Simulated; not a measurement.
This concerns the surface energy of the Ti2AlC(0001) slab, the mean of its two faces, with the listed reservoirs for the atoms in excess. Reaction: Al (fcc) + 3 Ti2AlC (P6₃/mmc) → cell A.

Cell A: a slab of Ti2AlC (P6₃/mmc) cut along (0001), 13 atoms, hexagonal cell of 3.07 Å (8.1 Å²), symmetry P-3m1, 20.5 Å thick under 16 Å of vacuum, in-plane vectors held at the crystal's; planes from bottom to top: Al | Ti | C | Ti | Al | Ti | C | Ti | Al | Ti | C | Ti | Al; all atoms within 0.5 Å of the crystal's sites, so no reconstruction; the host is a cell from a database of computed structures that this text hasn't matched to a measured one; spin state with PBE: run without spin, k-point mesh 17×17×1.
```yaml
crystal:
  lattice:
    - [3.06572, 0.00000, 0.00000]
    - [-1.53286, 2.65499, 0.00000]
    - [0.00000, 0.00000, 36.62228]
  atoms:
    - { symbol: Ti, position: [0.66667, 0.33333, 0.46868] }
    - { symbol: Ti, position: [0.66667, 0.33333, 0.34366] }
    - { symbol: Ti, position: [0.33333, 0.66667, 0.28081] }
    - { symbol: Al, position: [0.33333, 0.66667, 0.40625] }
    - { symbol: Al, position: [0.66667, 0.33333, 0.21979] }
    - { symbol: C, position: [0.00000, 0.00000, 0.31256] }
    - { symbol: Ti, position: [0.33333, 0.66667, 0.53132] }
    - { symbol: Ti, position: [0.66667, 0.33333, 0.71919] }
    - { symbol: Ti, position: [0.33333, 0.66667, 0.65634] }
    - { symbol: Al, position: [0.33333, 0.66667, 0.78021] }
    - { symbol: Al, position: [0.66667, 0.33333, 0.59375] }
    - { symbol: C, position: [0.00000, 0.00000, 0.50000] }
    - { symbol: C, position: [0.00000, 0.00000, 0.68744] }
```

Reference: Al (fcc, Fm-3m), 1 atom in the cell, k-point mesh 26×26×26 on the run's own vectors. Conventional cell: a = 4.0416 Å, b = 4.0416 Å, c = 4.0416 Å, α = 90.00°, β = 90.00°, γ = 90.00°.

Reference: Ti2AlC (P6₃/mmc), 8 atoms in the cell, a perfect crystal on lattice vectors that match the other cells'; this is a cell from a database of computed structures that this text hasn't matched to a measured one; spin state with PBE: run without spin, k-point mesh 17×17×4 on the run's own vectors.

Plane-wave PAW calculations with the program, its default PAW set, cutoff 420 eV. The structures are at rest with PBE, within the held lattices. Neutral cells; Fermi-Dirac smearing of at most 0.10 eV in the solids, energies taken to zero width. A dispersion term (D3(BJ), or D4 for r2SCAN) was computed beside these levels and is taken off wherever the name lacks it. No zero-point or thermal terms. Cells are local rest points, mostly with their start's symmetry. Values are for these cell sizes.

Q: What is the computed value (PBE)?

A: 1.15 J/m², for Al (fcc) + 3 Ti2AlC (P6₃/mmc) → cell A.
